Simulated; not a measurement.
Sr2BeN2 (model structure, started from the Ca2ZnN2 type, I4/mmm, No. 139, 5 atoms in the cell)

These are dielectric-dependent PBEsol hybrid (plane waves, PAW) values and carry that method's errors.

Run with plane-wave cutoff 460 eV, 8×8×8 k mesh, Fermi–Dirac smearing 0.01 eV, exact-exchange fraction 0.175 as found, scalar-relativistic PAW data made under PBE.

Cell (relaxed with PBEsol):

```cif
data_Be2N4Sr4
_chemical_formula_sum 'Sr4 Be2 N4'
_space_group_name_H-M_alt 'I4/mmm'
_space_group_IT_number 139
_space_group_name_Hall '-I 4 2'
_cell_length_a 3.77899
_cell_length_b 3.77899
_cell_length_c 11.77526
_cell_angle_alpha 90.000
_cell_angle_beta 90.000
_cell_angle_gamma 90.000
loop_
_atom_site_label
_atom_site_type_symbol
_atom_site_symmetry_multiplicity
_atom_site_Wyckoff_symbol
_atom_site_fract_x
_atom_site_fract_y
_atom_site_fract_z
_atom_site_occupancy
Sr1 Sr 4 e 0.00000 0.00000 0.34818 1
Be1 Be 2 a 0.00000 0.00000 0.00000 1
N1 N 4 e 0.00000 0.00000 0.13117 1
```
(The calculation used a cell of 5 atoms; values per cell refer to that cell.)

| Quantity | Value |
|---|---|
| band gap | 1.98 eV (on the SCF k mesh) |

Note: the relaxation could raise the start's symmetry but not lower it, so the cell can be a saddle point; cell and atoms aren't relaxed at this level (largest force component 0.23 eV/Å, pressure -0.6 GPa).

Spin–orbit coupling is not included.

Cost on a shared machine: very roughly 5 core-minutes.

A model structure was made by putting elements into a prototype or built by hand; it is no filed structure, need not be a known phase, and can be a saddle point held by its symmetry.
